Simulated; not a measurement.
**Effect of pressure 22.5 GPa on PbSe**

The reference is PbSe in the rock salt structure (space group Fm-3m, No. 225; a = 6.2178 Å).

One thing is altered: a hydrostatic pressure of 22.5 GPa.

Computed with PBE, scalar-relativistic without spin-orbit coupling. k-mesh 9×9×9 (Γ-centred); smearing 0.05 eV (Fermi–Dirac).

```tsv
quantity	base	changed	shift
volume per atom	30.05 Å³	22.96 Å³	-7.09 Å³
density	7.91 g/cm³	10.35 g/cm³	+2.44 g/cm³
lattice parameter a	6.218 Å	5.684 Å	-0.5333 Å
shortest interatomic distance	3.109 Å	2.842 Å	-0.267 Å
smallest band separation at the sampled k-points (base: the gap, at L; changed cell: between L and W, with the Fermi level in a band, so a finer path may show the bands touching and no gap is established)	0.43 eV	0.09 eV	-0.34 eV
```

Final structure:

```
PbSe
1.0
    0.00000     2.84225     2.84225
    2.84225     0.00000     2.84225
    2.84225     2.84225     0.00000
Se Pb
1 1
Cartesian
  0.00000   0.00000   0.00000
  2.84225   2.84225   2.84225
```

Cost of the whole job for the changed cell (relaxation, final SCF and bands): roughly 23 core-seconds.

Spin-orbit coupling, missing from the scalar runs, can matter with Pb. Load acts through the strain it causes; cell and atoms are relaxed under it. No phonon test of stability was made. No other phases were tried under pressure. Real PbSe leaves the rock salt structure well below 22.5 GPa, so the compressed cell is hypothetical. Whether it has a gap can change with the level of theory.
